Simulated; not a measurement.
fluorite CdF$_{2}$: three-phonon plus isotope scattering at 300 K, which omits the four-phonon, boundary and defect scattering of a real crystal, from the program (plane waves, PAW) with several functionals, beside measured values. Phonon and k meshes: PBEsol 6×6×6 / 6×6×6; PBE 6×6×6 / 6×6×6. Unless called populations, κ holds the coherence term between modes besides the Boltzmann populations. Scattering mesh 17×17×17. Misses against the measured value stand in brackets.

```csv
quantity,PBEsol,PBE,measured
lattice thermal conductivity (W/(m K)),3.77 (-12 %),2.77 (-36 %),4.30
```

Static volumes: PBEsol 13.01, PBE 13.73 Å³/atom. The lattice thermal conductivity falls with the volume in this order; PBEsol lies closest to the measured value, and PBE is low by 36 %.

These misses hold whatever the vibrational approximation and the meshes add; that part was not separated from the functional's.

Measured values: Plata, Jose J., Usanmaz, Demet, Nath, Pinku et al., arXiv (Cornell University) (2016), arXiv:1611.05481.

The PAW data sets were generated under PBE and serve the other functionals too.

The program is a quantum-chemistry and plane-wave code.
